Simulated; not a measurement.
**MgS: strain along the normal**

MgS (rock salt, Fm-3m, 17.607 Å³/atom at rest) under an equal strain ε in the (001) plane with the normal axis free, as in a coherent film. r2SCAN in a plane-wave DFT program (PAW, default set), 500 eV, 11×11×11 Γ-centred mesh, Fermi-Dirac smearing 0.05 eV; ions are relaxed within the symmetry of each cell.

Here s stands for strain and y for normal strain.

| strain (%) | normal strain (%) |
|---|---|
| -1.50 | 0.90 |
| -1.00 | 0.60 |
| -0.50 | 0.30 |
| 0.00 | 0.00 |
| 0.50 | -0.29 |
| 1.00 | -0.57 |
| 1.50 | -0.85 |
| 3.00 | ? |

**Question.** Fit y against s with a straight line, and predict the withheld value at s = 3.00.

**Answer.** Means: s 0, y 0.013. About the means, the sum of products is -4.0900 and the sum of squares of s is 7.0000; the slope is their ratio. Least squares gives y = 0.013 - 0.5843·s. Residuals (row less fit): 0.011, 0.003, -0.005, -0.013, -0.011, 0.001, 0.013; standard error 0.011 (degrees of freedom: 5). The slope, -0.58, is the elastic response of the normal axis, −2C12/C11 for this plane. At the withheld row, y = 0.013 - 0.5843 × 3.0 = -1.740%. The calculation gives -1.65%, 0.090% above the prediction (3.5 % of the range of y with the withheld row included). The row lies outside the fitted rows, so this is an extrapolation. From the scatter of the fitted rows alone, a prediction at this place has a standard error of 0.017%, so the miss is 5.3 times that.

One order more, fitted to all 13 runs of the series, follows each within 0.01, so the miss is the next term of a smooth law. Rows are the converged runs of the series near zero and its far end; series whose fitted rows scatter by over a few per cent of the range, as at a crossing or softening among them, aren't shown in this form. Most that stay on the fit to the last digits aren't either.
